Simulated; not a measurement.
Data:

```xyz
4
Lattice="3.0920 0.0000 0.0411 -1.5460 2.6777 -0.0206 0.0675 0.0000 5.0743" Properties=species:S:1:pos:R:3 pbc="T T T"
Si     0.0636     1.7849     5.0722
Si     1.5759     0.8928     2.5556
C      0.0292     1.7858     1.9049
C      1.6089     0.8919     4.4626
```

No spin polarisation.

All numbers come from PBE/PAW, no spin-orbit coupling. Γ-centred 12×12×7 mesh, Fermi–Dirac width 0.05 eV.

Question: Predict the smallest direct gap and pressure.

Answer: 
- Smallest direct gap: 3.95 eV
- Pressure (mean of the normal stresses, compression positive): 0.2 kbar

The cells carry an imposed strain or load. Stability against distortions was not tested. The cell was made from SiC in the wurtzite structure (space group P6_3mc, No. 186) by this change: tensor shear ε_xz = +1.33 %.
